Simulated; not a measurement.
Consider the following.

```
CELL_PARAMETERS angstrom
      3.28427     0.00000     0.00000
     -1.64214     2.84426     0.00000
      0.00000     0.00000     4.10671
ATOMIC_POSITIONS crystal
  Al 0.33333 0.66667 0.25000
  Al 0.66667 0.33333 0.75000
  N  0.33333 0.66667 0.75000
  N  0.66667 0.33333 0.25000
```

No spin polarisation.

Computed with PBEsol-D3(BJ) (PAW; 420 eV plane waves; no spin-orbit coupling). Settings: 12×12×8 k-points, 0.05 eV Fermi–Dirac smearing.

Problem. What is the computed electron mass (principal values)?

Solution. 0.31, 0.31, 0.35 mₑ.

Problem. What is the computed hole mass (principal values)?

Solution. 0.29, 0.90, 0.90 mₑ.

Problem. What is the computed valence-band top at Γ (three highest levels, from the VBM)?

Solution. 0.00, -1.62, -1.62 eV.

Effective masses come from finite differences of ±0.01 Å⁻¹. One number stands for values within 4 % of each other. Swap products start from the parent's structure and symmetry; they can be hypothetical, and stability was not tested. AlN changed shape or symmetry markedly on relaxing and may have left the parent's structure type.
